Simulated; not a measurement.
**A computed series for WS2: pressure series**

Base system: WS$_{2}$ in the 2H-MoS2 type structure (space group P6_3/mmc, No. 194; a = 3.115 Å, c = 11.773 Å; layered, stacked along the Cartesian z axis).

Cell and atoms are relaxed at each pressure.

All numbers come from Kohn–Sham DFT with the PBEsol-D3(BJ) functional, run with PAW and 420 eV plane waves, no SOC.

| variant | smallest direct gap | electron mass | shortest interatomic distance | width of the top valence band | band gap |
|---|---|---|---|---|---|
| base | 1.92 eV | 0.39 mₑ along c, 0.46 mₑ across (off the special points) | 2.389 Å | 2.05 eV | 0.65 eV |
| pressure −2 GPa | 1.88 eV | – | 2.395 Å | 1.96 eV | 0.81 eV |
| pressure −1 GPa | 1.90 eV | – | 2.391 Å | 2.01 eV | 0.72 eV |
| pressure 0.3 GPa | 1.93 eV | 0.39 mₑ along c, 0.46 mₑ across (off the special points) | 2.388 Å | 2.06 eV | 0.64 eV |
| pressure 0.7 GPa | 1.94 eV | 0.38 mₑ along c, 0.45 mₑ across (off the special points) | 2.387 Å | 2.08 eV | 0.61 eV |
| pressure 1.5 GPa | 1.95 eV | 0.37 mₑ along c, 0.45 mₑ across (off the special points) | 2.385 Å | 2.11 eV | 0.57 eV |
| pressure 3 GPa | 1.93 eV | 0.36 mₑ along c, 0.43 mₑ across (off the special points) | 2.381 Å | 2.15 eV | 0.49 eV |
| pressure 5 GPa | 1.81 eV | 0.34 mₑ along c, 0.42 mₑ across (off the special points) | 2.376 Å | 2.21 eV | 0.41 eV |
| pressure 7.5 GPa | 1.67 eV | 0.33 mₑ along c, 0.41 mₑ across (off the special points) | 2.370 Å | 2.27 eV | 0.31 eV |
| pressure 10 GPa | 1.54 eV | 0.31 mₑ along c, 0.40 mₑ across (off the special points) | 2.365 Å | 2.33 eV | 0.23 eV |

With W present, leaving out spin-orbit coupling can change the band edges. Load acts through the strain it causes; cell and atoms are relaxed under it. Effective masses come from finite differences of ±0.01 Å⁻¹. Stability against distortions was not tested. No other phases were tried under pressure. The zero or small gap of WS2 under pressure 10 GPa can change with the level of theory.
